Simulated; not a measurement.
# Computed paths: interstitial Li in rhombohedral LaAlO3, charge state +1

System: interstitial Li in rhombohedral LaAlO3 (charge state +1). Computed with PBE, PAW (plane waves to 420 eV).

Cell of 120 host sites held at the relaxed PBE lattice; the Γ point alone; Fermi-Dirac width 0.01 eV, spin-restricted; finite-size errors left in. Energies are static. Spin-orbit coupling is left out. The charge state is imposed; whether it is stable for some Fermi level was not computed. Sites that were not tried may lie lower.

Barriers: single points on a 2×2×2 k-point mesh shifted by half a step along c at the bands' geometries (they differ from the bands' own by up to 0.14 eV, and are uncertain by about as much).

```tsv
Route	Start site over the lowest site run (eV)	Hop (Å)	Forward barrier (eV)	Backward barrier (eV)	Neighbours at the start	Neighbours at the saddle	Saddle order	Forward, on the band's own sampling (eV)
a concerted move, in which Li travels most	0.00	2.69	0.51	0.51	2 La at 2.34; 2 O at 1.86, 2 O at 1.91 Å	La at 2.17; O at 1.62, 2 O at 1.99, 2 O at 2.12 Å	inconclusive, on a symmetry element	0.37
```

Paths come from climbing-image nudged elastic band runs.  A band can be held on a symmetry element, so unchecked saddle points there may be too high.
